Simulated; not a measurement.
Starting structure for the (31-40) surface of hcp Sc in its 1x1 cell, outermost plane spacing 0.53 Å in the ideal cut.

```xyz
28
Lattice="5.1653 0.0000 0.0000 0.0000 11.9699 0.0000 0.0000 0.0000 27.0000" Properties=species:S:1:pos:R:3 pbc="T T T"
Sc     1.2913     1.8415     8.0511
Sc     3.8740     3.6830     8.5827
Sc     1.2913    10.5887     8.8485
Sc     3.8740     0.4604     9.3801
Sc     1.2913     7.3661     9.6459
Sc     3.8740     9.2076    10.1775
Sc     1.2913     4.1434    10.4433
Sc     3.8740     5.9849    10.9749
Sc     1.2913     0.9208    11.2407
Sc     3.8740     2.7623    11.7723
Sc     1.2913     9.6680    12.0381
Sc     3.8740    11.5095    12.5697
Sc     1.2913     6.4453    12.8355
Sc     3.8740     8.2868    13.3671
Sc     1.2913     3.2227    13.6329
Sc     3.8740     5.0642    14.1645
Sc     1.2913     0.0000    14.4303
Sc     3.8740     1.8415    14.9619
Sc     1.2913     8.7472    15.2277
Sc     3.8740    10.5887    15.7593
Sc     1.2913     5.5246    16.0251
Sc     3.8740     7.3661    16.5567
Sc     1.2913     2.3019    16.8225
Sc     3.8740     4.1434    17.3541
Sc     1.2913    11.0491    17.6199
Sc     3.8740     0.9208    18.1515
Sc     1.2913     7.8265    18.4173
Sc     3.8740     9.6680    18.9489
```

These are PBE (plane waves to 420 eV, PAW) values and carry that method's errors.

Slab: 28 atoms, 10.9 Å thick at the start; k 7x4x1, smearing 0.1 eV, dipole-corrected; all atoms relaxed; held to the start's symmetry, so lower structures may exist; no spin, no spin-orbit, no U.

Problem. Which atoms move most when this structure relaxes, how far, and what energy is gained?

Solution. the energy falls by 0.46 eV. Moves over a fifth of the largest (Å, atoms counted from 1):

```csv
atom,Δx,Δy,Δz
Sc2,0.00,0.29,0.19
Sc27,0.00,-0.29,-0.19
Sc1,0.00,0.16,0.15
Sc28,0.00,-0.16,-0.15
Sc5,0.00,-0.20,-0.05
Sc24,0.00,0.20,0.05
Sc4,0.00,0.16,0.07
Sc25,0.00,-0.16,-0.07
Sc11,0.00,-0.05,-0.14
Sc18,0.00,0.05,0.14
Sc7,0.00,-0.03,0.13
Sc8,0.00,0.02,0.14
Sc21,0.00,-0.02,-0.14
Sc22,0.00,0.03,-0.13
Sc3,0.00,0.09,0.01
Sc26,0.00,-0.09,-0.01
```

Path of the relaxation:

```csv
step,E − E_final (eV),largest force component (eV/Å)
1,0.463,0.449
2,0.063,0.170
3,0.030,0.138
4,0.001,0.036
5,0.000,0.022
6,0.000,0.003
```
